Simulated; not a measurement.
Subject: the formation energy of In2Pt (Fm-3m) from the elements. Reaction: Pt (fcc) + 2 In (I4/mmm) → In2Pt (Fm-3m). The sign is products less reactants. The value is per atom of the solid.

In2Pt (Fm-3m), 3 atoms in the cell; this is a cell from a database of computed structures that this text hasn't matched to a measured one, k-point mesh 14×14×14 on the run's own vectors.
```yaml
crystal:
  lattice:
    - [0.00000, 3.23907, 3.23907]
    - [3.23907, 0.00000, 3.23907]
    - [3.23907, 3.23907, 0.00000]
  atoms:
    - { symbol: In, position: [0.75000, 0.75000, 0.75000] }
    - { symbol: In, position: [0.25000, 0.25000, 0.25000] }
    - { symbol: Pt, position: [0.00000, 0.00000, 0.00000] }
```

Pt (fcc, Fm-3m), 1 atom in the cell, k-point mesh 26×26×26 on the run's own vectors. Conventional cell: a = 3.972 Å, b = 3.972 Å, c = 3.972 Å, α = 90.00°, β = 90.00°, γ = 90.00°.

In (I4/mmm), 1 atom in the cell, k-point mesh 24×24×24 on the run's own vectors. Conventional cell: a = b = 3.417 Å, c = 4.717 Å, α = β = γ = 90.00°.

All numbers come from an electronic-structure code, plane waves with PAW, the program's default PAW set, cutoff 420 eV. The structures are at rest with PBE. Neutral cells; Fermi-Dirac smearing of at most 0.10 eV in the solids, energies taken to zero width. A dispersion term (D3(BJ), or D4 for r2SCAN) was computed beside these levels and is taken off wherever the name lacks it. Nuclei at rest; no vibrational terms. The runs are scalar-relativistic, without spin-orbit coupling.

Give the value at the level PBE.

-0.47 eV/atom, for Pt (fcc) + 2 In (I4/mmm) → In2Pt (Fm-3m).
